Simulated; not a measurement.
## Step by step: reaction energy

We look at the reaction energy. Reaction: 12 C2H6 (gas) → 8 HC (R-3) + 16 CH4 (gas). The sign is products less reactants.

HC (R-3) is solid cubane, a molecular crystal with one C8H8 molecule (16 atoms) in the primitive cell, which is the cell used for the energies. Conventional cell: a = 6.235 Å, b = 6.235 Å, c = 11.648 Å, α = 90.00°, β = 90.00°, γ = 120.00°.

Method: PAW, neutral cells at 0 K with nuclei at rest, on structures from PBE+D3(BJ). The program runs with its default PAW set. Other levels take these structures. The lattices are those relaxed with PBE+D3(BJ), so at other levels the solids can be strained. A dispersion term (D3(BJ), or D4 for r2SCAN) was computed beside these levels and is taken off wherever the name lacks it.

Total energies of the cells in eV, at zero smearing width. They compare only within one column; the weights balance every element.

| cell | atoms | weight | r2SCAN |
|---|---|---|---|
| HC (R-3) | 16 | +1 | -2135.73308 |
| CH4 (gas) | 5 | +16 | -316.69145 |
| C2H6 (gas) | 8 | −12 | -600.67392 |

r2SCAN: (-2135.73308) + 16 × (-316.69145) − 12 × (-600.67392) = 5.291 eV.

What follows from the r2SCAN value: Per mole of the reaction as written, 5.291 eV × 96.485 = 510.5 kJ.
